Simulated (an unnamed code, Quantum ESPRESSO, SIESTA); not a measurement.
# Code comparison for Zr₂HC (P1, 4 atoms in the cell)

Self-consistent single point, at a second geometry (atoms moved at random). First geometry:

```
Zr2HC
1.0
    3.34191     0.00000     0.00000
   -1.67095     2.89418     0.00000
    0.00000     0.00000     5.46510
Zr H C
2 1 1
Cartesian
  0.00000   0.00000   4.18501
  0.00000   1.92945   1.28282
  0.00000   0.00000   2.11871
  1.67096   0.96473   5.44226
```

Second geometry:
```xyz
4
Lattice="3.3419 0.0000 0.0000 -1.6710 2.8942 0.0000 0.0000 0.0000 5.4651" Properties=species:S:1:pos:R:3 pbc="T T T"
Zr     0.0463     0.0005     4.1327
Zr     0.0339     1.8965     1.2678
H      0.0046     0.0702     2.1257
C      1.5861     0.9270     5.5026
```

Shared settings, as the unnamed code writes them: kpoints.mp_grid.grid = 13 13 7; scf.occupations.method = fermi_dirac; scf.occupations.width = 0.0073 Ry. Potentials and cutoffs stand in the table.

| code | model | ΔF from the first geometry (meV/atom) | pressure (GPa) | largest force (eV/Å) | cutoff |
|---|---|---|---|---|---|
| Quantum ESPRESSO | PBEsol, GBRV 1.5 ultrasoft (PBESOL) pseudopotentials | 44.9 | -3.61 | 1.715 | 40 Ry |
| unnamed code | PBEsol, PAW files made with PBE | 44.8 | -3.51 | 1.715 | 30.9 Ry |
| SIESTA | GGA PBEsol, numerical atomic orbitals DZP, PseudoDojo PBEsol standard norm-conserving potentials (rewritten from UPF to PSML) | 45.8 | -4.20 | 1.823 | grid 300 Ry |

Size of the force on each atom (eV/Å): Sizes of forces hide their directions.

```
code                Zr1    Zr2     H3     C4
----------------  -----  -----  -----  -----
Quantum ESPRESSO  1.213  0.901  0.459  1.715
unnamed           1.208  0.902  0.459  1.715
SIESTA            1.130  0.978  0.469  1.823
```

The spread over the programs that give each value: ΔF from the first geometry within 1.0 meV/atom; pressure within 0.69 GPa; largest force within 0.108 eV/Å.

SIESTA uses small atom-centred bases, whose incompleteness enters pressures, forces and empty levels differently from a plane-wave cutoff. The unnamed code's pressure is given at a fixed set of plane waves, as the other plane-wave codes print theirs; with its correction for the finite basis it is -3.42 GPa. In the force vectors, SIESTA (by 0.210) lies more than 0.08 eV/Å from the median of the plane-wave programs.

The starting cell comes from a database of computed structures (which also holds hypothetical and non-ambient phases and stackings), without a prior relaxation at this level. For this run, on top of that: atoms moved at random.

Keys are those of the unnamed code.
